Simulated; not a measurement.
# V2O5, pressure series

The parent structure is V2O5 (space group Pmmn, No. 59).

Space group Pmmn, origin choice 1 (No. 59); a = 3.537 Å, b = 11.515 Å, c = 4.365 Å, α = 90.00°, β = 90.00°, γ = 90.00°

```tsv
atom	site	symmetry	x	y	z
V	4e	m..	0.5000	0.3514	0.1124
O	2a	mm2	0.0000	0.0000	0.9935
O	4e	m..	0.0000	0.1463	0.5261
O	4e	m..	0.0000	0.3184	0.0062
```

Cell and atoms are relaxed at each pressure.

All numbers come from PBEsol/PAW, no spin-orbit coupling.

Notes on the quantities. enthalpy: H = E + PV relative to the base's energy.

```tsv
case	width of the top valence band	band gap	density	enthalpy
base	0.65 eV	1.82 eV	3.40 g/cm³	–
P = −1 GPa	0.33 eV	2.08 eV	3.07 g/cm³	-0.08 eV/atom
P = 0.3 GPa	0.70 eV	1.77 eV	3.44 g/cm³	+0.02 eV/atom
P = 0.7 GPa	___	1.71 eV	___	___
P = 1.5 GPa	0.87 eV	1.61 eV	3.55 g/cm³	+0.12 eV/atom
P = 3 GPa	1.01 eV	1.47 eV	3.65 g/cm³	+0.23 eV/atom
P = 5 GPa	1.16 eV	1.36 eV	3.74 g/cm³	+0.37 eV/atom
P = 7.5 GPa	1.28 eV	1.26 eV	3.82 g/cm³	+0.55 eV/atom
P = 10 GPa	1.35 eV	1.19 eV	3.89 g/cm³	+0.73 eV/atom
```

Task: Fill in the withheld entries from the trend.

Result: 
- P = 0.7 GPa, width of the top valence band: 0.77 eV
- P = 0.7 GPa, density: 3.48 g/cm³
- P = 0.7 GPa, enthalpy: +0.05 eV/atom

No symmetry-breaking start was tried, so stability is untested. Starting moments died away for the base; a magnetic solution may still exist. No Hubbard U is applied, and the spin state is the run's own (V2O5 without spin polarisation).
